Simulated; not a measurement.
Start of a relaxation of (Ni,Pt)Ge alloy cell NiPt3Ge4 (MnP type start), prepared with a machine-learned potential:

```xyz
16
Lattice="-5.4444 3.8043 -0.0064 5.4649 3.8321 -0.0143 -0.0045 -3.8008 -6.3917" Properties=species:S:1:pos:R:3 pbc="T T T"
Ge    -1.3193     2.9243    -2.6241
Ge     4.2045     2.8011    -2.6849
Ge    -4.1885     1.0344    -3.7274
Ge     1.3353     0.9113    -3.7883
Ge    -1.2694     0.8940    -5.8910
Ge     4.1327     1.0459    -5.8136
Ge    -4.1167     2.7897    -0.5988
Ge     1.2854     2.9416    -0.5214
Pt    -2.7668     0.9177    -1.6312
Pt     2.7672     0.9790    -1.5889
Pt    -2.7512     2.8566    -4.8235
Pt     2.7829     2.9179    -4.7812
Pt     0.0178     2.8630    -4.8228
Ni    -0.0025    -0.9442    -4.7954
Ni     0.0185     4.7798    -1.6170
Pt    -0.0018     0.9726    -1.5895
```

The numbers are results of PBE (plane waves to 420 eV, PAW), not measurements. Spin–orbit coupling is left out; the runs are not spin-polarised. Its k-point mesh 6×6×6, Fermi–Dirac width 0.05 eV.

Held fixed: nothing of the cell; free forces relaxed under 0.03 eV/Å.

Task: What does it relax into, and how much energy is released?

Result: The energy falls by 0.285 eV, and the end has space group P-1.

```xyz
16
Lattice="-5.3001 3.7930 -0.0289 5.3323 3.8383 -0.0010 -0.0317 -3.7910 -6.5600" Properties=species:S:1:pos:R:3 pbc="T T T"
Ge    -1.2092     2.8935    -2.7372
Ge     4.2600     2.8346    -2.7615
Ge    -4.2595     1.0057    -3.8284
Ge     1.2097     0.9468    -3.8527
Ge    -1.3280     0.9091    -6.0659
Ge     3.8186     1.0134    -5.9891
Ge    -3.8181     2.8269    -0.6008
Ge     1.3285     2.9312    -0.5240
Pt    -2.7133     0.8855    -1.8194
Pt     2.7372     1.0490    -1.7189
Pt    -2.7367     2.7912    -4.8710
Pt     2.7138     2.9548    -4.7705
Pt    -0.0072     2.8778    -5.0829
Ni    -0.0295    -0.9292    -5.0265
Ni     0.0301     4.7694    -1.5634
Pt     0.0077     0.9625    -1.5070
```
